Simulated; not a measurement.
The reference is GaN in the wurtzite structure (space group P6_3mc, No. 186; a = 3.1826 Å, c = 5.1854 Å). Axes: x lies along a and z along c of the hexagonal cell.

All numbers come from PBEsol (PAW, scalar-relativistic without spin-orbit coupling).

It is then changed as follows: uniaxial strain ε_zz = −1.80 %, all other strain components held at zero, atoms relaxed at fixed cell.

Q: Predict the stress tensor and what it implies for the stiffness.

A: Stress of the strained cell less that of the base (GPa, compression positive):
```
   1.84    0.00    0.00
   0.00    1.84    0.00
   0.00    0.00    7.03
```

Then −Δσ_ii/ε with ε = -0.0180 gives secant stiffness values (nonlinear terms included at this strain): C33 ≈ 390 GPa, C13 ≈ 102 GPa and C23 ≈ 102 GPa.

As a check, the harmonic strain energy −½ V₀ Δσ:ε is 4.5 meV/atom; the computed energy rise is 4.4 meV/atom.

No phonon test of stability was made.
